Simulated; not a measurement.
**CdI2, pressure series**

Take CdI2 in the CdI2 type structure (space group P-3m1, No. 164; layered, stacked along the Cartesian z axis) as the base.

```
CdI2
1.0
    4.24216     0.00000     0.00000
   -2.12108     3.67382     0.00000
    0.00000     0.00000     6.82248
Cd I
1 2
Cartesian
  0.00000   0.00000   0.00000
  0.00000   2.44921   1.73015
  2.12108   1.22461   5.09233
```

Cell and atoms are relaxed at each pressure.

The values are results of Kohn–Sham DFT with the PBE-D3(BJ) functional, run with PAW and 420 eV plane waves, no spin-orbit coupling, not measurements.

```json
[
 {"pressure (GPa)": "0", "volume per atom (Å³/atom)": "35.443"},
 {"pressure (GPa)": "0.3", "volume per atom (Å³/atom)": "34.861"},
 {"pressure (GPa)": "0.7", "volume per atom (Å³/atom)": "34.197"},
 {"pressure (GPa)": "1.5", "volume per atom (Å³/atom)": "33.136"},
 {"pressure (GPa)": "3", "volume per atom (Å³/atom)": "?"},
 {"pressure (GPa)": "5", "volume per atom (Å³/atom)": "30.197"},
 {"pressure (GPa)": "7.5", "volume per atom (Å³/atom)": "28.817"},
 {"pressure (GPa)": "10", "volume per atom (Å³/atom)": "27.721"}
]
```

**Question.** Fit the third-order Birch–Murnaghan form P(V) = (3B₀/2)[(V₀/V)^(7/3) − (V₀/V)^(5/3)]·[1 + (3/4)(B₀′ − 4)((V₀/V)^(2/3) − 1)] (squares taken in P) to the rows shown and predict the withheld row.

**Answer.** Least squares on the printed values gives V₀ = 35.382 Å³/atom, B₀ = 19.0 GPa, B₀′ = 6.5; this predicts 31.670 Å³/atom, and the run gives 31.651 Å³/atom, 0.019 lower.

Load acts through the strain it causes; cell and atoms are relaxed under it. No phonon test of stability was made. Competing high-pressure phases were not computed.
